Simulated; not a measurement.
composition GaGe15, cell Ga4Ge60, brought to this temperature after a much hotter stage, at a temperature that wasn't checked against the liquidus [in the run: mean temperature 1209 K (target 1290 K); density 5.00 g/cm³; mean pressure -0.7 GPa against a target of 0]; MD at a mean temperature of 1209 K and a mean pressure of -0.7 GPa, 6.7 ps sampled (in preparation the cell's shape was held), k-points: one point, (1/4, 1/4, 1/4), no spin polarisation or spin-orbit coupling.

Prepared at the same level. The solute's share, one atom in sixteen, is far above doping levels in devices. Atoms moved only 1.4 Å² (mean square) in the hot stage, so mixing may be incomplete. The cell wasn't fully relaxed to the target pressure: the run's mean is -0.7 GPa. On the run's last frame a denser k-mesh moved the forces by 0.086 eV/Å rms, the static pressure by 0.16 GPa and the free energy by 14 meV/atom, which is about how far such values are converged. Warnings of the run: stress scf threshold loose, symmetry auto disabled.

Q: Give the diffusion coefficient of Ge (no finite-size correction); state; mean frequency of the atoms' velocity spectrum (any diffusive part included) at the level PBE.

A: 
| Item | Value |
|---|---|
| diffusion coefficient of Ge (no finite-size correction) | 10 × 10⁻⁵ cm²/s (± 1) |
| state | all species diffuse (liquid) |
| mean frequency of the atoms' velocity spectrum (diffusive part included) | 2.4 THz |
